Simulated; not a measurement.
Start of a relaxation of ZrO2 (polar orthorhombic (Pca2_1) start, 24-atom cell) (held in this type by symmetry, stable or not):

```yaml
crystal:
  lattice:
    - [5.32000, 0.00000, 0.00000]
    - [0.00000, 10.20000, 0.00000]
    - [0.00000, 0.00000, 5.13000]
  atoms:
    - { symbol: Zr, position: [0.53200, 0.36650, 0.25800] }
    - { symbol: Zr, position: [0.53200, 0.86650, 0.25800] }
    - { symbol: Zr, position: [0.96800, 0.36650, 0.75800] }
    - { symbol: Zr, position: [0.96800, 0.86650, 0.75800] }
    - { symbol: Zr, position: [0.46800, 0.13350, 0.75800] }
    - { symbol: Zr, position: [0.46800, 0.63350, 0.75800] }
    - { symbol: Zr, position: [0.03200, 0.13350, 0.25800] }
    - { symbol: Zr, position: [0.03200, 0.63350, 0.25800] }
    - { symbol: O, position: [0.86800, 0.46350, 0.12600] }
    - { symbol: O, position: [0.86800, 0.96350, 0.12600] }
    - { symbol: O, position: [0.63200, 0.46350, 0.62600] }
    - { symbol: O, position: [0.63200, 0.96350, 0.62600] }
    - { symbol: O, position: [0.13200, 0.03650, 0.62600] }
    - { symbol: O, position: [0.13200, 0.53650, 0.62600] }
    - { symbol: O, position: [0.36800, 0.03650, 0.12600] }
    - { symbol: O, position: [0.36800, 0.53650, 0.12600] }
    - { symbol: O, position: [0.23600, 0.26850, 0.50000] }
    - { symbol: O, position: [0.23600, 0.76850, 0.50000] }
    - { symbol: O, position: [0.26400, 0.26850, 0.00000] }
    - { symbol: O, position: [0.26400, 0.76850, 0.00000] }
    - { symbol: O, position: [0.76400, 0.23150, 0.00000] }
    - { symbol: O, position: [0.76400, 0.73150, 0.00000] }
    - { symbol: O, position: [0.73600, 0.23150, 0.50000] }
    - { symbol: O, position: [0.73600, 0.73150, 0.50000] }
```

Computed with PBE (plane waves to 420 eV, PAW). No spin–orbit coupling. Its k-point mesh 4×2×4, Fermi–Dirac width 0.01 eV.

Held fixed: nothing of the cell; free forces relaxed under 0.03 eV/Å.

**Question.** What does it relax into, and how much energy is released?

**Answer.** The energy falls by 0.657 eV, and the end has space group Pca2_1, which the start had and the run cannot lower.

```yaml
crystal:
  lattice:
    - [5.32384, 0.00000, 0.00000]
    - [0.00000, 10.19641, 0.00000]
    - [0.00000, 0.00000, 5.12747]
  atoms:
    - { symbol: Zr, position: [0.53062, 0.36711, 0.25910] }
    - { symbol: Zr, position: [0.53062, 0.86711, 0.25910] }
    - { symbol: Zr, position: [0.96938, 0.36711, 0.75910] }
    - { symbol: Zr, position: [0.96938, 0.86711, 0.75910] }
    - { symbol: Zr, position: [0.46938, 0.13289, 0.75910] }
    - { symbol: Zr, position: [0.46938, 0.63289, 0.75910] }
    - { symbol: Zr, position: [0.03062, 0.13289, 0.25910] }
    - { symbol: Zr, position: [0.03062, 0.63289, 0.25910] }
    - { symbol: O, position: [0.86490, 0.46729, 0.11435] }
    - { symbol: O, position: [0.86490, 0.96729, 0.11435] }
    - { symbol: O, position: [0.63510, 0.46729, 0.61435] }
    - { symbol: O, position: [0.63510, 0.96729, 0.61435] }
    - { symbol: O, position: [0.13510, 0.03271, 0.61435] }
    - { symbol: O, position: [0.13510, 0.53271, 0.61435] }
    - { symbol: O, position: [0.36490, 0.03271, 0.11435] }
    - { symbol: O, position: [0.36490, 0.53271, 0.11435] }
    - { symbol: O, position: [0.27387, 0.26734, 0.51054] }
    - { symbol: O, position: [0.27387, 0.76734, 0.51054] }
    - { symbol: O, position: [0.22613, 0.26734, 0.01054] }
    - { symbol: O, position: [0.22613, 0.76734, 0.01054] }
    - { symbol: O, position: [0.72613, 0.23266, 0.01054] }
    - { symbol: O, position: [0.72613, 0.73266, 0.01054] }
    - { symbol: O, position: [0.77387, 0.23266, 0.51054] }
    - { symbol: O, position: [0.77387, 0.73266, 0.51054] }
```
